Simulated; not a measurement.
The band gap in a series of structures.

Cell A: Si3N4 (Fd-3m), 14 atoms in the cell; this is a structure built by hand that this text hasn't matched to a measured one, k-point mesh 8×8×8 on the run's own vectors.
```xyz
14
Lattice="0.0000 3.8947 3.8947 3.8947 0.0000 3.8947 3.8947 3.8947 0.0000" Properties=species:S:1:pos:R:3 pbc="T T T"
Si     0.9737     0.9737     0.9737
Si     2.9210     0.9737     2.9210
Si     2.9210     2.9210     0.9737
Si     0.9737     2.9210     2.9210
Si     5.8420     5.8420     5.8420
Si     3.8947     3.8947     3.8947
N      2.8629     2.8629     2.8629
N      4.9264     2.8629     4.9264
N      4.9264     4.9264     2.8629
N      2.8629     4.9264     4.9264
N      6.8737     6.8737     6.8737
N      4.8102     6.8737     4.8102
N      4.8102     4.8102     6.8737
N      6.8737     4.8102     4.8102
```

Cell B: Ge3N4 (Fd-3m), 14 atoms in the cell; this is a cell from a database of computed structures that this text hasn't matched to a measured one, k-point mesh 8×8×8 on the run's own vectors.
```yaml
crystal:
  lattice:
    - [0.00000, 4.15638, 4.15638]
    - [4.15638, 0.00000, 4.15638]
    - [4.15638, 4.15638, 0.00000]
  atoms:
    - { symbol: Ge, position: [0.62500, 0.62500, 0.62500] }
    - { symbol: Ge, position: [0.62500, 0.12500, 0.62500] }
    - { symbol: Ge, position: [0.12500, 0.62500, 0.62500] }
    - { symbol: Ge, position: [0.62500, 0.62500, 0.12500] }
    - { symbol: Ge, position: [0.00000, 0.00000, 0.00000] }
    - { symbol: Ge, position: [0.25000, 0.25000, 0.25000] }
    - { symbol: N, position: [0.38321, 0.38321, 0.85037] }
    - { symbol: N, position: [0.86679, 0.86679, 0.86679] }
    - { symbol: N, position: [0.38321, 0.85037, 0.38321] }
    - { symbol: N, position: [0.39963, 0.86679, 0.86679] }
    - { symbol: N, position: [0.85037, 0.38321, 0.38321] }
    - { symbol: N, position: [0.86679, 0.39963, 0.86679] }
    - { symbol: N, position: [0.38321, 0.38321, 0.38321] }
    - { symbol: N, position: [0.86679, 0.86679, 0.39963] }
```

Plane-wave PAW calculations with the program, its default PAW set, cutoff 420 eV. The structures are at rest with PBE; other levels are single points on them. HSE06 runs on coarser k-point meshes, which give the PBE gaps of the finer ones within 0.03 eV. Neutral cells; Fermi-Dirac smearing of at most 0.05 eV in the solids, energies taken to zero width. The lattices are those relaxed with PBE, so at other levels the solids can be strained, which adds to the spread. No structure search was made; lower ones may exist. The runs are scalar-relativistic, without spin-orbit coupling. A dispersion term ran beside these levels; it doesn't touch the electrons. Gaps are highest filled to lowest empty Kohn-Sham level on the run's k-point mesh, states of defects and surfaces included; edges off the mesh make the true gap smaller, and under 0.08 eV counts as none.

Give the band gap (eV) at the level HSE06, cell by cell.


```
system  HSE06
------  -----
A        4.65
B        3.19
```

With HSE06 the value of A exceeds that of B by 1.46 eV.

Does the picture change with the functional?


```json
[
 {"cell": "A", "PBE": "3.35 (indirect)"},
 {"cell": "B", "PBE": "1.88 (direct)"}
]
```

With PBE the value of A exceeds that of B by 1.47 eV.
